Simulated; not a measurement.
```
CELL_PARAMETERS angstrom
      4.04673     0.00000     0.00000
      0.00000     5.72253     0.00000
      0.00000     0.00000    27.58894
ATOMIC_POSITIONS crystal
  Al 0.00000 0.00379 0.00460
  P  0.50000 0.22601 0.99942
  Al 0.50000 0.47814 0.06809
  P  0.00000 0.72018 0.06809
  Al 0.00000 0.97949 0.13756
  P  0.50000 0.22299 0.13764
  Al 0.50000 0.47853 0.20673
  P  0.00000 0.72223 0.20673
  Al 0.00000 0.97949 0.27590
  P  0.50000 0.22299 0.27582
  Al 0.50000 0.47814 0.34537
  P  0.00000 0.72018 0.34537
  Al 0.00000 0.00379 0.40886
  P  0.50000 0.22601 0.41404
  Cu 0.50000 0.45498 0.47792
  Br 0.00000 0.76367 0.48700
  Cu 0.00000 0.03325 0.55754
  Br 0.50000 0.28259 0.56138
  Cu 0.50000 0.53858 0.63412
  Br 0.00000 0.78677 0.63284
  Cu 0.00000 0.03350 0.70673
  Br 0.50000 0.28484 0.70673
  Cu 0.50000 0.53858 0.77934
  Br 0.00000 0.78677 0.78062
  Cu 0.00000 0.03325 0.85592
  Br 0.50000 0.28259 0.85208
  Cu 0.50000 0.45498 0.93554
  Br 0.00000 0.76367 0.92646
```

All values below come from PBE (plane waves to 420 eV, PAW). Spin–orbit coupling is left out; PBE gaps are too small against experiment. Its k-point mesh 6×4×1, Fermi–Dirac width 0.01 eV.

Q: This cell holds two materials in layers. Name them, and give its gap and band alignment.

A: A (110) superlattice of 7 layers of AlP and 7 of CuBr (both in the zinc blende type), in-plane lattice that of CuBr; the cell holds Al7P7Cu7Br7. Offsets are the edge of CuBr less that of AlP.
```
Quantity                                                                               Result
----------------------------------------------------------------------  ---------------------
strain of bulk AlP held on this lattice, in plane and along the normal  +3.90 %, then -1.99 %
PBE gap of the superlattice over the mesh and listed points off it                    0.92 eV
valence offset, CuBr less AlP (PBE)                                                  +0.47 eV
conduction offset, CuBr less AlP (PBE)                                               -0.51 eV
alignment (PBE)                                                           type I (straddling)
```
